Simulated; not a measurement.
## What uniaxial strain ε_zz = +1.50 % does to ZnS

The reference is ZnS in the zinc blende structure (space group F-43m, No. 216; a = 5.443 Å). Axes: x, y, z lie along the cube axes.

The change: the cell is stretched by 1.50 % along z with no lateral relaxation, atoms relaxed at fixed cell.

Calculations: PBE (PAW, no spin-orbit coupling). Γ-centred 10×10×10 mesh, Fermi–Dirac width 0.05 eV.

```csv
quantity,base,changed,shift
volume per atom,20.16 Å³,20.46 Å³,+0.30 Å³
space group,F-43m (No. 216),I-4m2 (No. 119),–
shortest interatomic distance,2.357 Å,2.369 Å,+0.012 Å
energy relative to the base (free energy F),0 meV/atom,+1.3 meV/atom,+1.3 meV/atom
"pressure (mean of the normal stresses, compression positive)",0.1 kbar,-10.0 kbar,-10.1 kbar
band gap,2.02 eV,1.93 eV,-0.082 eV
gap character,direct at Γ,direct at Γ,–
electron mass,0.17 mₑ (at Γ),0.16 mₑ (at Γ),–
"valence-band top at Γ (three highest levels, from the VBM)","0.00, 0.00, 0.00 eV","0.00, 0.00, -0.05 eV",–
"valley order (the lowest conduction-band minima on the path, energy above the VBM, named in the base's zone)",Γ 2.02 eV; L along ⟨111⟩ 3.26 eV; X along ⟨100⟩ 3.45 eV,Γ 1.93 eV; L along [111] 3.21 eV,–
"stress (xx, yy, zz, yz, xz, xy; compression positive)",–,"(-0.79, -0.79, -1.42, 0.00, 0.00, 0.00) GPa",–
```

Final structure:

```xyz
2
Lattice="0.0000 2.7217 2.7625 2.7217 0.0000 2.7625 2.7217 2.7217 0.0000" Properties=species:S:1:pos:R:3 pbc="T T T"
Zn     0.0000     0.0000     0.0000
S      1.3609     1.3609     1.3813
```

Effective masses come from finite differences of ±0.01 Å⁻¹. Whether these cells are dynamically stable was not tested. k-point labels follow each cell's own Brillouin zone.
